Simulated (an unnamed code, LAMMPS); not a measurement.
Crystalline C, 1000 atoms, one frame of classical dynamics at 600 K, cell scaled from the potential's lattice parameter to the PBE one and held. Cell 17.86 × 17.86 × 17.86 Å, C1000, 1000 atoms. Prepared with Erhart-Albe potential (SiC_Erhart-Albe.tersoff) (LAMMPS): 30 ps at 600 K at fixed volume, last frame. The 60 atoms nearest one atom, with forces from the unnamed code with PBE, support functions at accuracy medium on the grid of 420 eV on the whole cell:

| x (Å) | y | z | Fx (eV/Å) | Fy | Fz |
|---|---|---|---|---|---|
| 0.000 | 0.000 | 0.000 | -1.11 | -1.25 | 0.41 |
| 0.881 | 0.903 | -0.872 | 0.19 | -0.67 | -1.26 |
| 0.840 | -0.971 | 0.848 | 1.16 | 2.33 | 1.53 |
| -0.905 | 0.852 | 0.969 | -0.66 | 0.10 | -0.96 |
| -0.930 | -0.907 | -0.910 | 0.03 | 1.72 | -0.16 |
| -1.768 | 1.719 | 0.064 | -0.61 | 2.55 | -1.12 |
| 1.729 | -1.810 | -0.044 | 0.75 | 0.74 | -0.14 |
| 1.755 | -0.034 | 1.794 | 0.16 | 0.00 | -1.07 |
| -1.771 | -1.782 | 0.022 | -0.87 | -0.25 | -0.43 |
| -0.040 | 1.746 | 1.818 | 1.33 | 2.15 | 0.01 |
| 1.729 | 0.005 | -1.841 | 0.83 | 0.02 | 1.36 |
| 1.819 | 1.754 | -0.021 | -0.96 | 0.71 | 1.21 |
| 0.013 | 1.782 | -1.796 | -0.71 | 0.01 | 0.10 |
| -1.818 | 0.044 | -1.778 | -0.20 | -1.54 | -0.95 |
| 0.015 | -1.837 | 1.807 | -0.92 | 0.66 | -0.75 |
| -0.085 | -1.770 | -1.876 | 1.74 | 0.26 | 2.20 |
| -1.840 | -0.010 | 1.891 | 1.40 | -0.83 | -1.49 |
| 0.828 | -2.642 | -0.974 | 1.07 | -0.55 | -0.32 |
| 2.681 | 0.841 | 0.877 | -0.38 | 0.84 | 0.77 |
| -0.855 | 2.683 | -0.866 | -1.56 | -0.54 | -0.22 |
| 2.645 | -0.913 | -0.932 | -1.27 | 1.31 | 0.88 |
| -0.875 | -2.690 | 0.873 | -0.20 | -0.11 | -0.16 |
| 0.870 | 0.902 | 2.689 | -0.04 | -0.99 | 0.50 |
| 0.935 | 2.675 | 0.938 | -2.10 | -0.58 | -1.43 |
| 0.811 | -0.885 | -2.743 | 0.31 | 0.35 | 0.93 |
| -2.725 | 0.921 | -0.869 | 2.24 | -0.98 | 0.31 |
| -2.723 | -0.882 | 0.919 | 1.43 | 0.06 | 0.66 |
| -0.852 | -0.952 | 2.729 | -2.23 | 1.69 | -0.72 |
| -0.898 | 0.886 | -2.740 | -0.61 | 0.56 | 2.63 |
| 0.035 | -3.558 | -0.130 | -1.77 | -0.54 | 3.18 |
| 3.564 | -0.017 | -0.035 | 0.21 | 0.82 | 0.61 |
| -3.583 | 0.014 | 0.041 | -0.63 | -0.23 | -0.46 |
| -0.027 | 3.601 | 0.018 | 1.24 | -0.09 | 0.64 |
| -0.027 | 0.012 | 3.605 | 0.81 | -0.54 | -1.05 |
| -0.091 | -0.024 | -3.617 | 1.50 | 0.35 | 0.34 |
| 2.640 | -2.651 | 0.874 | 0.34 | -0.85 | 0.15 |
| 2.639 | -0.963 | 2.658 | 0.20 | 3.50 | 1.36 |
| 2.682 | 2.677 | -0.897 | -0.73 | 0.29 | 0.41 |
| -2.654 | -2.713 | -0.882 | -0.75 | 0.97 | 0.16 |
| 2.669 | 0.936 | -2.681 | 0.12 | -0.43 | 1.17 |
| 0.872 | 2.659 | -2.717 | -0.10 | 1.05 | 2.60 |
| -2.698 | 2.688 | 0.897 | 1.06 | -0.18 | 0.67 |
| -0.892 | -2.678 | -2.717 | -1.18 | -0.91 | -0.94 |
| 0.888 | -2.695 | 2.705 | -0.57 | 0.68 | -0.71 |
| -0.932 | 2.708 | 2.709 | -0.08 | -0.65 | -0.19 |
| -2.703 | -0.937 | -2.719 | 0.28 | 1.88 | 1.69 |
| -2.734 | 0.883 | 2.791 | 0.62 | 0.24 | -2.75 |
| 3.489 | -1.760 | -1.770 | 1.90 | -1.73 | -0.88 |
| 3.547 | -1.751 | 1.765 | -0.14 | -1.90 | 0.49 |
| 1.769 | 1.789 | -3.528 | 0.28 | -0.62 | -1.55 |
| -3.520 | -1.797 | -1.780 | -1.88 | 0.07 | 0.31 |
| 1.739 | 3.551 | -1.778 | 0.92 | 1.20 | -0.53 |
| 1.733 | -3.583 | 1.739 | 1.79 | 0.71 | 1.39 |
| -1.805 | -3.552 | 1.732 | 0.91 | -1.11 | 1.29 |
| 1.715 | -1.727 | -3.602 | 2.36 | -1.91 | 0.57 |
| -3.531 | 1.827 | -1.761 | -0.36 | -0.09 | -0.85 |
| 1.697 | -3.560 | -1.842 | 2.53 | 0.66 | 1.22 |
| 1.768 | -1.692 | 3.617 | -0.49 | -3.86 | -1.93 |
| 1.783 | 3.555 | 1.809 | -0.98 | -0.28 | 1.29 |
| 3.559 | 1.751 | 1.839 | 0.14 | -0.46 | -0.72 |
